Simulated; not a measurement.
Consider Ba$_{2}$HfS$_{4}$ (space group I4/mmm, No. 139; a = 4.924 Å, c = 15.737 Å; a cell from a computed database, its experimental status unchecked).

The values are results of r2SCAN+rVV10, no spin-orbit coupling, earlier PAW set, not measurements.

Base values:

- Band gap: 1.14 eV

One thing is altered: the layers are restacked (one layer a cell, next layer shifted by [1/2, 0], start Cmmm; a/√3 is a third of the long diagonal of a hexagonal layer's cell, and shifts in brackets are in units of the in-plane vectors) and relaxed.

Starting cell:

```
CELL_PARAMETERS angstrom
     -4.92392     0.00000     0.00000
      0.00000    -4.92392     0.00000
      2.46196     0.00000     7.86855
ATOMIC_POSITIONS crystal
  S  0.00000 0.00000 0.00000
  Ba 0.52042 0.50000 0.04084
  S  0.66256 0.00000 0.32513
  Hf 0.16256 0.00000 0.32513
  S  0.16256 0.50000 0.32513
  Ba 0.80471 0.50000 0.60941
  S  0.32513 0.00000 0.65025
```

**Question.** What happens to the layer repeat distance and band gap?

**Answer.** The layer repeat distance comes out as 7.69 Å; the band gap shrinks by 0.46 eV, from 1.14 eV to 0.68 eV.

Spin-orbit coupling, missing from the scalar runs, can matter with Hf. The restacked crystal is hypothetical: it kept Cmmm symmetry in the relaxation, which holds the sideways shift in place, and it ends higher in energy than the I4/mmm stacking. It may be a saddle point, as no phonon test of stability was made.
